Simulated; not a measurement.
Consider double-hcp La (four atoms per cell, space group P6_3/mmc, No. 194; a = 3.785 Å, c = 12.029 Å).

All numbers come from an electronic-structure code, r2SCAN, PAW, cutoff 500 eV, scalar-relativistic without spin-orbit coupling, earlier PAW set.

Base values:

- Volume per atom = 37.31 Å³
- c/a ratio = 3.178

The change: full substitution La → Zr; the structure is relaxed again and stays double hcp. For Zr this stacking is hypothetical: the real metal is simple hcp at ambient conditions.

Tabulated Pauling electronegativity and covalent radius: La 1.10, 2.07 Å; Zr 1.33, 1.75 Å.

Problem. What does the calculation give for the volume per atom after the change?

Solution. The volume per atom drops by 13.713 Å³ to 23.59 Å³.

Problem. How does this affect the c/a ratio?

Solution. The c/a ratio rises by 0.019 to 3.197.

Stability against distortions was not tested. All final runs are without spin polarisation.
